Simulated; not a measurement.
# CF2 on the 1x1 (0001) surface of hcp Ti, one in a 2x2 cell, started at the site 'bridge Ti-Ti (span 2.9 Å)'

Method: PBE (plane waves to 420 eV, PAW).

Slab: 19 atoms, 6.8 Å thick at the start under the adsorbate (thin: gaps and levels are the slab's own); k 6x6x1, smearing 0.1 eV, dipole-corrected; 8 atoms held, the rest relaxed; no symmetry held; no spin, no spin-orbit, no U, no dispersion correction. At the end it is bonded to 5 Ti. In PBE it is, or lies within 0.03 eV of, the lowest of the starts that converged.

| Item | Value |
|---|---|
| energy of the end state, in which the adsorbate came apart, against CF4(g) − F2(g) | 1.83 eV |
| work function of the top face | 4.96 eV |
| change of the work function | 0.57 eV |
| change of the step from the bottom to the top vacuum level, against the clean slab | 0.58 eV |
| energy released by relaxation | 3.71 eV |
| height of the binding atom over the mean of the host atoms within 0.3 Å of the top one | 1.223 Å |
| largest move of a host atom | 0.14 Å |
| note | in the relaxation the adsorbate left its starting site by 2.1 Å |
| cost | roughly 90 core-minutes |

A negative adsorption energy means that the adsorbate is more stable on the surface than in its reference.
